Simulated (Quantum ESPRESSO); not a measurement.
A series of runs on Zr2Al3Zn (R-3m, 6 atoms in the cell)

```cif
data_Al9Zn3Zr6
_chemical_formula_sum 'Zr6 Al9 Zn3'
_space_group_name_H-M_alt 'R-3m :H'
_space_group_IT_number 166
_space_group_name_Hall '-R 3 2"'
_cell_length_a 5.30645
_cell_length_b 5.30645
_cell_length_c 12.74237
_cell_angle_alpha 90.000
_cell_angle_beta 90.000
_cell_angle_gamma 120.000
loop_
_atom_site_label
_atom_site_type_symbol
_atom_site_symmetry_multiplicity
_atom_site_Wyckoff_symbol
_atom_site_fract_x
_atom_site_fract_y
_atom_site_fract_z
_atom_site_occupancy
Zr1 Zr 6 c 0.00000 0.00000 0.37549 1
Al1 Al 9 d 0.50000 0.50000 0.50000 1
Zn1 Zn 3 a 0.00000 0.00000 0.00000 1
```
(The calculation used a cell of 6 atoms; values per cell refer to that cell.)

Base run A: PBEsol, PseudoDojo standard norm-conserving (PBESOL) pseudopotentials run with Quantum ESPRESSO 7.5, self-consistent single point.

Its settings: ecutwfc = 85 Ry; occupations = smearing; smearing = marzari-vanderbilt; degauss = 0.0099958 Ry; potentials = {Zr: Zr.upf, Al: Al.upf, Zn: Zn.upf}; K_POINTS = automatic 5 5 5 0 0 0; conv_thr = 1e-10 Ry; mixing_beta = 0.3.

The starting cell comes from a database of computed structures (which also holds hypothetical and non-ambient phases and stackings), without a prior relaxation at this level.

ΔF is the free energy per atom less that of run A. 

Runs:
- B: smearing: marzari-vanderbilt → gaussian; degauss: 0.0099958 Ry → 0.0073499 Ry
- C: smearing: marzari-vanderbilt → gaussian; degauss: 0.0099958 Ry → 0.0147 Ry
- D: smearing: marzari-vanderbilt → fermi-dirac; degauss: 0.0099958 Ry → 0.0036749 Ry
- E: smearing: marzari-vanderbilt → fermi-dirac; degauss: 0.0099958 Ry → 0.0073499 Ry
- F: smearing: marzari-vanderbilt → methfessel-paxton; degauss: 0.0099958 Ry → 0.0073499 Ry
- G: smearing: marzari-vanderbilt → methfessel-paxton; degauss: 0.0099958 Ry → 0.0147 Ry
- H: degauss: 0.0099958 Ry → 0.0036749 Ry
- I: degauss: 0.0099958 Ry → 0.02205 Ry
- J: occupations: smearing → tetrahedra_opt; smearing: marzari-vanderbilt → default; degauss: 0.0099958 Ry → default

```json
[
 {"run": "A", "ΔF (meV/atom)": "0.00", "pressure (GPa)": "-2.08", "largest force (eV/Å)": "0.007"},
 {"run": "B", "ΔF (meV/atom)": "-1.59", "pressure (GPa)": "-2.06", "largest force (eV/Å)": "0.003"},
 {"run": "C", "ΔF (meV/atom)": "-5.3", "pressure (GPa)": "-2.03", "largest force (eV/Å)": "0.024"},
 {"run": "D", "ΔF (meV/atom)": "-2.4", "pressure (GPa)": "-2.05", "largest force (eV/Å)": "0.008"},
 {"run": "E", "ΔF (meV/atom)": "-8.7", "pressure (GPa)": "-2.00", "largest force (eV/Å)": "0.033"},
 {"run": "F", "ΔF (meV/atom)": "-0.44", "pressure (GPa)": "-2.06", "largest force (eV/Å)": "0.011"},
 {"run": "G", "ΔF (meV/atom)": "-0.16", "pressure (GPa)": "-2.07", "largest force (eV/Å)": "0.003"},
 {"run": "H", "ΔF (meV/atom)": "-0.57", "pressure (GPa)": "-2.05", "largest force (eV/Å)": "0.030"},
 {"run": "I", "ΔF (meV/atom)": "2.9", "pressure (GPa)": "-2.05", "largest force (eV/Å)": "0.020"},
 {"run": "J", "ΔF (meV/atom)": "1.52", "pressure (GPa)": "-2.02", "largest force (eV/Å)": "0.009"}
]
```

Run G against A: The free energy hardly moves (within 1 meV/atom), the pressure hardly changes (-2.08 to -2.07 GPa) and the largest force goes from 0.007 to 0.003 eV/Å.

Run D against A: The free energy goes down by 2.4 meV/atom, the pressure moves little (-2.08 to -2.05 GPa) and the largest force moves little (0.007 to 0.008 eV/Å).
